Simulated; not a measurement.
**PBE against r2SCAN: WC, C → O**

Start from WC (space group P-6m2, No. 187; a = 2.922 Å, c = 2.847 Å).

(Cell as relaxed with PBE.)

Levels (PAW, earlier PAW set): PBE (420 eV, without spin-orbit coupling); r2SCAN (500 eV, without spin-orbit coupling).

Each level relaxes its own structure.

| base | PBE | r2SCAN |
|---|---|---|
| volume per atom | 10.53 Å³ | 10.42 Å³ |
| lattice parameter a | 2.922 Å | 2.913 Å |
| band gap | zero | zero |

It is then changed as follows: every C is replaced by O; the structure is relaxed again.

```csv
quantity,PBE,r2SCAN
shortest interatomic distance,2.323 Å,2.303 Å
c/a ratio,1.237,1.234
band gap,zero,zero
```

PBE's shortest interatomic distance lies 0.0209 Å above r2SCAN's (0.9 %); PBE's c/a ratio lies 0.003 above r2SCAN's; the two agree on the band gap. Neither level is exact; r2SCAN is the comparison here, not a measurement.

Whether these cells are dynamically stable was not tested. As relaxed here, WO is a hypothetical phase, not in the database extracts checked. No Hubbard U is applied, and correlation can decide whether such a compound is a metal. The final runs are not spin-polarised. WO keeps the parent's space group (P-6m2) and six-fold coordination at both levels, but its cell changed shape markedly on relaxing: c is now longer than a.
